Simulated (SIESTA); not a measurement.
## A self-consistent single point of N₂ (P4_2/mnm, 4 atoms in the cell) with SIESTA

Level of theory: GGA PBEsol, numerical atomic orbitals DZP, PseudoDojo PBEsol standard norm-conserving potentials (rewritten from UPF to PSML) in SIESTA.

Input:

```
# files in the folder: N.psml (PseudoDojo PBEsol standard)
SystemName  N2
SystemLabel N2

NumberOfAtoms                4
NumberOfSpecies              1
%block ChemicalSpeciesLabel
  1 7 N
%endblock ChemicalSpeciesLabel
LatticeConstant              4.147363 Ang
%block LatticeVectors
     1.000000000    0.000000000    0.000000000
     0.000000000    1.000000000    0.000000000
     0.000000000    0.000000000    1.308969579
%endblock LatticeVectors
AtomicCoordinatesFormat      ScaledCartesian
%block AtomicCoordinatesAndAtomicSpecies
     0.904280000    0.904280000    0.000000000  1
     0.095720000    0.095720000    0.000000000  1
     0.595720000    0.404280000    0.654484789  1
     0.404280000    0.595720000    0.654484789  1
%endblock AtomicCoordinatesAndAtomicSpecies

XC.functional                GGA
XC.authors                   PBEsol
PAO.BasisSize                DZP
PAO.EnergyShift              0.01 Ry
MeshCutoff                   400 Ry
%block kgrid.MonkhorstPack
    6   0   0  0.0
    0   6   0  0.0
    0   0   4  0.0
%endblock kgrid.MonkhorstPack
OccupationFunction           FD
ElectronicTemperature        10 K

MaxSCFIterations             150
SCF.Mixer.Method             Pulay
SCF.Mixer.Weight             0.2
SCF.Mixer.History            6
SCF.DM.Tolerance             1.0E-04
Diag.ParallelOverK           true
WriteForces                  true
```

The program printed (abridged):

```
reinit: Reading from file input.fdf

reinit: System Name: N2
reinit: System Label: N2

coor:   Atomic-coordinates input format  =     Cartesian coordinates
coor:                                          (in units of alat)

siesta: Atomic coordinates (Bohr) and species
siesta:      7.08719   7.08719   0.00000  1        1
siesta:      0.75019   0.75019   0.00000  1        2
siesta:      4.66888   3.16850   5.12945  1        3
siesta:      3.16850   4.66888   5.12945  1        4

siesta: System type = bulk

initatomlists: Number of atoms, orbitals, and projectors:      4    52    32

siesta: ******************** Simulation parameters ****************************
redata: Spin configuration                          = none
redata: Time-Reversal Symmetry                      = T
redata: Number of Atomic Species                    =        1
redata: Mesh Cutoff                                 =   400.0000 Ry
redata: Net charge of the system                    =     0.0000 |e|
redata: Min. number of SCF Iter                     =        0
redata: Max. number of SCF Iter                     =      150
redata: SCF convergence failure will abort job
redata: SCF mix quantity                            = Hamiltonian
redata: Mix DM or H after convergence               =   F
redata: Recompute H after scf cycle                 =   F
redata: Mix DM in first SCF step                    =   T
redata: No kicks to SCF
redata: DM Mixing Weight for Kicks                  =     0.5000
redata: Require Harris convergence for SCF          =   F
redata: Harris energy tolerance for SCF             =     0.000100 eV
redata: Require DM convergence for SCF              =   T
redata: DM tolerance for SCF                        =     0.000100
redata: Require EDM convergence for SCF             =   F
redata: EDM tolerance for SCF                       =     0.001000 eV
redata: Require H convergence for SCF               =   T
redata: Hamiltonian tolerance for SCF               =     0.001000 eV
redata: Require (free) Energy convergence for SCF   =   F
redata: (free) Energy tolerance for SCF             =     0.000100 eV
redata: Using DFT-D3 dispersion                     =   F
redata: Using Saved Data (generic)                  =   F
redata: Method of Calculation                       = Diagonalization
redata: Electronic Temperature                      =    10.0000 K
redata: Number of TDED substeps                     =        3
redata: Dynamics option                             = Single-point calculation
redata: Save all siesta data in one NC              =   F
redata: ***********************************************************************

%block SCF.Mixers
  Pulay
%endblock SCF.Mixers

%block SCF.Mixer.Pulay
  # Mixing method
  method pulay
  variant stable

  # Mixing options
  weight 0.2000
  weight.linear 0.2000
  history 6
%endblock SCF.Mixer.Pulay

DM_history_depth set to one: no extrapolation allowed by default for geometry relaxation
Size of DM history Fstack: 1
Total number of electrons:    20.000000
Total ionic charge:    20.000000

* ProcessorY, Blocksize:    1  53

* Orbital distribution balance (max,min):    52    52

k-point displ. along   1 input, could be:     0.00    0.50
k-point displ. along   2 input, could be:     0.00    0.50
k-point displ. along   3 input, could be:     0.00    0.50
 Kpoints in:           96 . Kpoints trimmed:           89

siesta: k-grid: Number of k-points = 89
siesta: k-points from Monkhorst-Pack grid
siesta: k-cutoff (effective) =    10.858 Ang
siesta: k-point supercell and displacements
siesta: k-grid:     6     0     0      0.000
siesta: k-grid:     0     6     0      0.000
siesta: k-grid:     0     0     4      0.000

diag: Algorithm                                     = D&C
diag: Parallel over k                               =   F
diag: Use parallel 2D distribution                  =   F
diag: Parallel block-size                           = 53
diag: Parallel distribution                         =     1 x     1
diag: Used triangular part                          = Lower
diag: Absolute tolerance                            =  0.100E-15
diag: Orthogonalization factor                      =  0.100E-05
diag: Memory factor                                 =  1.0000

superc: Internal auxiliary supercell:     5 x     5 x     3  =      75
superc: Number of atoms, orbitals, and projectors:    300   3900   2400

                        Single-point calculation

superc: Internal auxiliary supercell:     5 x     5 x     3  =      75
superc: Number of atoms, orbitals, and projectors:    300   3900   2400

outcell: Unit cell vectors (Ang):
        4.147363    0.000000    0.000000
        0.000000    4.147363    0.000000
        0.000000    0.000000    5.428772

outcell: Cell vector modules (Ang)   :    4.147363    4.147363    5.428772
outcell: Cell angles (23,13,12) (deg):     90.0000     90.0000     90.0000
outcell: Cell volume (Ang**3)        :     93.3782
new_DM -- step:     1
Initializing Density Matrix...

Attempting to read DM from file... Failed...
DM filled with atomic data:

InitMesh: MESH = 50 x 50 x 72 = 180000
InitMesh: Mesh cutoff (required, used) =   400.000   401.696 Ry

stepf: Fermi-Dirac step function

        iscf     Eharris(eV)        E_KS(eV)     FreeEng(eV)     dDmax    Ef(eV) dHmax(eV)
   scf:    1    -1133.105002    -1121.897796    -1121.897796  0.649615 -2.703587  0.495029
   scf:    2    -1121.963214    -1121.931202    -1121.931202  0.013858 -2.658202  0.356751
   scf:    3    -1121.998091    -1121.969251    -1121.969251  0.036867 -2.534399  0.051496
   scf:    4    -1121.970436    -1121.969866    -1121.969866  0.005508 -8.782284  0.007525
   scf:    5    -1121.969867    -1121.969868    -1121.969868  0.000599 -8.776852  0.005093
   scf:    6    -1121.969875    -1121.969872    -1121.969872  0.000408 -8.777043  0.000797
   scf:    7    -1121.969872    -1121.969872    -1121.969872  0.000101 -8.776930  0.000007
   scf:    8    -1121.969872    -1121.969872    -1121.969872  0.000001 -8.776926  0.000006

SCF Convergence by DM+H criterion
max |DM_out - DM_in|         :     0.0000007162
max |H_out - H_in|      (eV) :     0.0000064557
SCF cycle converged after 8 iterations

Using DM_out to compute the final energy and forces

siesta: E_KS(eV) =            -1121.9699

siesta: E_KS - E_eggbox =     -1121.9699

siesta: Atomic forces (eV/Ang):
     1   -0.481218   -0.481218   -0.000000
     2    0.481218    0.481218   -0.000000
     3    0.481217   -0.481217    0.000000
     4   -0.481217    0.481217    0.000000
   Tot   -0.000000    0.000000    0.000000
   Max    0.481218
   Res    0.392912    sqrt( Sum f_i^2 / 3N )
   Max    0.481218    constrained

Stress tensor Voigt[x,y,z,yz,xz,xy] (kbar):       13.17       13.17       28.44       -0.00        0.00       -0.00
(Free)E + p*V (eV/cell)    -1123.0343
Target enthalpy (eV/cell)    -1121.9699

siesta: Program's energy decomposition (eV):
siesta: Ebs     =      -287.894583
siesta: Eions   =      1797.316800
siesta: Ena     =       353.881505
siesta: Ekin    =       723.851300
siesta: Enl     =       -85.552553
siesta: Eso     =         0.000000
siesta: Edftu   =         0.000000
siesta: DEna    =         0.152604
siesta: DUscf   =         0.844039
siesta: DUext   =         0.000000
siesta: Ex      =      -292.844126
siesta: Ec      =       -24.985841
siesta: Exc     =      -317.829967
siesta: Eharris =     -1121.969872
siesta: Etot    =     -1121.969872
siesta: FreeEng =     -1121.969872

siesta: Atomic forces (eV/Ang):
siesta:      1   -0.481218   -0.481218   -0.000000
siesta:      2    0.481218    0.481218   -0.000000
siesta:      3    0.481217   -0.481217    0.000000
siesta:      4   -0.481217    0.481217    0.000000
siesta: ----------------------------------------
siesta:    Tot   -0.000000    0.000000    0.000000

siesta: Stress tensor (static) (eV/Ang**3):
siesta:     0.008223   -0.000000    0.000000
siesta:    -0.000000    0.008223   -0.000000
siesta:     0.000000   -0.000000    0.017751

siesta: Cell volume =         93.378243 Ang**3

siesta: Pressure (static):
siesta:                Solid            Molecule  Units
siesta:          -0.00012415         -0.00002838  Ry/Bohr**3
siesta:          -0.01139886         -0.00260567  eV/Ang**3
siesta:         -18.26297990         -4.17474310  kBar
```

The run converged in 8 iterations.

The starting cell comes from a database of computed structures (which also holds hypothetical and non-ambient phases and stackings), without a prior relaxation at this level. Its lattice was rescaled by a random factor within 2.5 % of one. Values carry the incompleteness of an atom-centred basis.
